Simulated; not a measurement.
## What biaxial strain +0.66 %, plane normal [001], relaxed out of plane does to AlSb

The reference is AlSb in the zinc blende structure (space group F-43m, No. 216; a = 6.2255 Å). Axes: x, y, z lie along the cube axes.

The change: tensile biaxial strain of 0.66 % in the plane normal to [001], as in epitaxy on a mismatched substrate; the out-of-plane cell vector and the atoms relax.

Level of theory: plane-wave PAW DFT at the PBE level (unnamed code 420 eV), no spin-orbit coupling. k-mesh 13×13×13 (Γ-centred); smearing 0.05 eV (Fermi–Dirac).

```json
[
 {"quantity": "volume per atom", "base": "30.16 Å³", "changed": "30.37 Å³", "shift": "+0.21 Å³"},
 {"quantity": "space group", "base": "F-43m (No. 216)", "changed": "I-4m2 (No. 119)", "shift": "–"},
 {"quantity": "energy relative to the base (free energy F)", "base": "0 meV/atom", "changed": "+0.6 meV/atom", "shift": "+0.6 meV/atom"},
 {"quantity": "pressure (mean of the normal stresses, compression positive)", "base": "-0.01 GPa", "changed": "-0.34 GPa", "shift": "-0.33 GPa"},
 {"quantity": "band gap", "base": "1.24 eV", "changed": "1.17 eV", "shift": "-0.062 eV"},
 {"quantity": "gap character", "base": "–", "changed": "indirect, Γ → N", "shift": "–"},
 {"quantity": "smallest direct gap", "base": "1.28 eV", "changed": "1.18 eV", "shift": "-0.094 eV"},
 {"quantity": "electron mass", "base": "1.6 mₑ along k, 0.11 mₑ across (at L)", "changed": "1.6 mₑ along k, 0.11 mₑ across (at L)", "shift": "–"},
 {"quantity": "hole mass", "base": "–", "changed": "0.074 mₑ out of plane, 0.36 mₑ in plane (at Γ)", "shift": "–"},
 {"quantity": "valence-band top at Γ (three highest levels, from the VBM)", "base": "0.00, 0.00, 0.00 eV", "changed": "0.00, -0.06, -0.06 eV", "shift": "–"},
 {"quantity": "out-of-plane strain", "base": "–", "changed": "-0.63 %", "shift": "–"},
 {"quantity": "mean in-plane stress (compression positive)", "base": "–", "changed": "-0.5 GPa", "shift": "–"}
]
```

Final structure (turned so that z lies along the plane normal):

```xyz
2
Lattice="4.4312 0.0000 0.0000 0.0000 4.4312 0.0000 2.2156 -2.2156 3.0932" Properties=species:S:1:pos:R:3 pbc="T T T"
Sb     2.2156     0.0000     1.5466
Al     0.0000     0.0000     0.0000
```

Spin-orbit coupling, missing from the scalar runs, can matter with Sb. Effective masses come from finite differences of ±0.01 Å⁻¹. Along k means along the line from Γ to the band edge. Whether these cells are dynamically stable was not tested. k-point labels follow each cell's own Brillouin zone.
